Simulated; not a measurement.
# Response to strain in PbI2

Start from PbI$_{2}$ in the CdI2 type structure (space group P-3m1, No. 164; a = 4.439 Å, c = 6.741 Å; layered). Axes: x lies along a and z along c of the hexagonal cell.

Strains are applied to the cell and any free atomic positions relax; under biaxial strain the out-of-plane vector relaxes too; under stress the whole cell relaxes.

All numbers come from DFT with PBEsol-D3(BJ), PAW potentials and a 420 eV plane-wave cutoff, no spin-orbit coupling.

Notes on the quantities. pressure: mean of the normal stresses, compression positive.

| variant | electron mass | pressure | volume per atom | hole mass |
|---|---|---|---|---|
| base | 0.78 mₑ along k, 0.21 mₑ across (at A) | 0.0 kbar | 38.35 Å³ | 0.44 mₑ along k, 0.40 mₑ across (at A) |
| biaxial strain −0.56 %, plane normal [001], relaxed out of plane | 0.74 mₑ along k, 0.20 mₑ across (at A) | 1.1 kbar | 38.11 Å³ | 0.41 mₑ (at A) |
| biaxial strain +1.84 %, plane normal [001], relaxed out of plane | 0.90 mₑ along k, 0.21 mₑ across (at A) | -3.3 kbar | 39.03 Å³ | 0.57 mₑ along k, 0.40 mₑ across (at A) |
| isotropic strain −5.67 % | 0.44 mₑ along k, 0.17 mₑ across (at A) | 61.3 kbar | 32.19 Å³ | 0.26 mₑ along k, 0.17 mₑ across (at A) |
| uniaxial strain ε_zz = +4.71 % | 0.87 mₑ along k, 0.21 mₑ across (at A) | -6.5 kbar | 40.15 Å³ | 0.45 mₑ along k, 0.81 mₑ across (at A) |
| uniaxial stress, 1 GPa compression along z | 0.87 mₑ along k, 0.21 mₑ across (at A) | – | 37.89 Å³ | 0.61 mₑ along k, 0.31 mₑ across (at A) |

With I and Pb present, leaving out spin-orbit coupling can change the band edges. The levels and masses belong to the bands next to the band gap. Effective masses come from finite differences of ±0.01 Å⁻¹. Along k means along the line from Γ to the band edge. Stability under load was not tested beyond the relaxation.
